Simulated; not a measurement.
A geometry from early in the relaxation of the (121) surface of black phosphorus in its 1x1 cell, outermost plane spacing 0.17 Å in the ideal cut.

```xyz
40
Lattice="5.3300 0.0000 0.0000 1.1909 11.4436 0.0000 0.0000 0.0000 27.0000" Properties=species:S:1:pos:R:3 pbc="T T T"
P      1.8650     6.1833     8.0393
P      3.4952     9.3832     8.2121
P      4.0604     6.0134     8.3727
P      5.6906     9.2133     8.5454
P      6.1602    11.3154     9.1966
P      1.2696     3.0717     9.3693
P      3.0256    11.1456     9.5299
P      3.4650     2.9018     9.7027
P      3.9346     5.0040    10.3538
P      5.5648     8.2039    10.5266
P      0.8000     4.8341    10.6872
P      2.4302     8.0340    10.8599
P      2.8998    10.1362    11.5111
P      3.3391     1.8924    11.6838
P      5.0952     9.9663    11.8444
P      0.2046     1.7226    12.0172
P      0.6741     3.8247    12.6683
P      2.3043     7.0246    12.8411
P      2.8695     3.6549    13.0017
P      4.4997     6.8548    13.1744
P      4.9693     8.9569    13.8256
P      0.0787     0.7131    13.9983
P      1.8348     8.7870    14.1589
P      2.2741     0.5433    14.3317
P      2.7437     2.6454    14.9828
P      4.3739     5.8453    15.1556
P      4.9391     2.4756    15.3162
P      1.2393     5.6755    15.4889
P      1.7089     7.7776    16.1401
P      3.3391    10.9775    16.3128
P      3.9043     7.6078    16.4734
P      5.5345    10.8077    16.6462
P      4.8133     1.4662    17.2974
P      1.1135     4.6660    17.4701
P      1.6787     1.2963    17.6307
P      3.3089     4.4962    17.8034
P      3.7785     6.5983    18.4546
P      5.4087     9.7982    18.6273
P      5.9739     6.4285    18.7879
P      2.2741     9.6284    18.9607
```

Set-up: 40 atoms, 10.9 Å thick at the start; mesh 7x4x1; 0.1 eV smearing; dipole correction on; one frame; no symmetry held; no spin, no spin-orbit, no U.

**Question.** Which of the free atoms feel forces over three tenths of the largest in PBE with D3(BJ) dispersion, and what are they?

**Answer.** 

```json
[
 {"atom": "P3", "Fx (eV/Å)": "-2.26", "Fy": "0.13", "Fz": "0.19"},
 {"atom": "P38", "Fx (eV/Å)": "2.26", "Fy": "-0.13", "Fz": "-0.19"},
 {"atom": "P1", "Fx (eV/Å)": "1.93", "Fy": "-0.76", "Fz": "0.45"},
 {"atom": "P40", "Fx (eV/Å)": "-1.93", "Fy": "0.76", "Fz": "-0.45"},
 {"atom": "P6", "Fx (eV/Å)": "0.23", "Fy": "0.77", "Fz": "-0.21"},
 {"atom": "P35", "Fx (eV/Å)": "-0.23", "Fy": "-0.77", "Fz": "0.21"},
 {"atom": "P7", "Fx (eV/Å)": "-0.43", "Fy": "-0.55", "Fz": "-0.32"},
 {"atom": "P34", "Fx (eV/Å)": "0.43", "Fy": "0.55", "Fz": "0.32"}
]
```
